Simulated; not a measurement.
**By hand: energy of one form of GaN over another**

Consider the energy of one form of GaN over another. The value is E(A) − E(B), in meV per atom.

A: GaN (rock salt, Fm-3m), 2 atoms in the cell; this is a cell whose start was taken from, or built on, an entry of a structure database, and that this text hasn't matched to a measured one.
```yaml
crystal:
  lattice:
    - [0.00000, 2.13427, 2.13427]
    - [2.13427, 0.00000, 2.13427]
    - [2.13427, 2.13427, 0.00000]
  atoms:
    - { symbol: Ga, position: [0.00000, 0.00000, 0.00000] }
    - { symbol: N, position: [0.50000, 0.50000, 0.50000] }
```

B: GaN (wurtzite, P6₃mc), 4 atoms in the cell. Conventional cell: a = b = 3.2186 Å, c = 5.2435 Å, α = β = 90.00°, γ = 120.00°.

Method: PAW, neutral cells at 0 K with nuclei at rest, on structures from PBE. The program runs with its PAW set soft_1. Other levels take these structures. The lattices are those relaxed with PBE, so at other levels the solids can be strained, which adds to the spread. A dispersion term (D3(BJ), or D4 for r2SCAN) was computed beside these levels and is taken off wherever the name lacks it. Space groups of crystals are read within 0.01 Å. No phonons were computed, so the higher form may be unstable once its symmetry is let go.

Total energies of the cells in eV, at zero smearing width. They compare only within one column; the weights balance every element.

```csv
cell,atoms,weight,r2SCAN,PBE+D3(BJ)
A: GaN (rock salt),2,+2,-4175.42215,-4167.56496
B: GaN (wurtzite),4,−1,-8352.75001,-8336.83380
```

r2SCAN: 2 × (-4175.42215) − (-8352.75001) = 1.906 eV; dividing by 4 atoms gives 476 meV/atom.

PBE+D3(BJ): 2 × (-4167.56496) − (-8336.83380) = 1.704 eV; dividing by 4 atoms gives 426 meV/atom.

What follows from the r2SCAN value: Against the thermal energy at 300 K, k_BT = 25.9 meV, the difference of 476.4 meV per atom is 18 k_BT. To turn the order at 1000 K, where k_BT = 86.2 meV, the higher one would need 5.5 k_B per atom more entropy.
